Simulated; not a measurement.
# A computed series for RbCl: response to strain

Start from RbCl in the rock salt structure (space group Fm-3m, No. 225; a = 6.698 Å). Axes: x, y, z lie along the cube axes.

Strains are applied to the cell and any free atomic positions relax; under biaxial strain the out-of-plane vector relaxes too.

The values are results of PBE (PAW; 420 eV plane waves; no SOC), not measurements.

Candidates:
(a) biaxial strain −3.15 %, plane normal [001], relaxed out of plane
(b) isotropic strain −5.71 %
(c) isotropic strain −0.58 %
(d) biaxial strain −2.12 %, plane normal [111], relaxed out of plane

Notes on the quantities. energy relative to the base: free energy F.

Task: Order them by energy relative to the base, lowest first.

Result: (c) isotropic strain −0.58 % (+0.5 meV/atom), (d) biaxial strain −2.12 %, plane normal [111], relaxed out of plane (+2.3 meV/atom), (a) biaxial strain −3.15 %, plane normal [001], relaxed out of plane (+9.6 meV/atom), (b) isotropic strain −5.71 % (+62 meV/atom)

No phonon test of stability was made.
